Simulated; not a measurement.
Consider AlAs in the zinc blende structure (space group F-43m, No. 216; a = 5.6747 Å). Axes: x, y, z lie along the cube axes.

Levels (PAW): PBEsol (420 eV, no spin-orbit coupling); HSE06 (420 eV, scalar-relativistic without spin-orbit coupling).

Its gap is 1.34 eV with PBEsol and 2.09 eV with HSE06.

Now apply this change: tensor shear ε_xy = −1.81 % (engineering shear γ = -0.0362); the atoms relax in the strained cell.

With PBEsol the gap becomes 1.11 eV.

If the HSE06 correction stayed the same, what would the HSE06 gap be, and what does the HSE06 run give?

A rigid correction of +0.75 eV gives 1.86 eV. The HSE06 run gives 1.85 eV, so the two effects roughly add.

Single points use the geometry relaxed with PBEsol. The hybrid gap comes from the SCF mesh plus the semilocal run's edge points and a few special points and is an upper bound. No phonon test of stability was made.
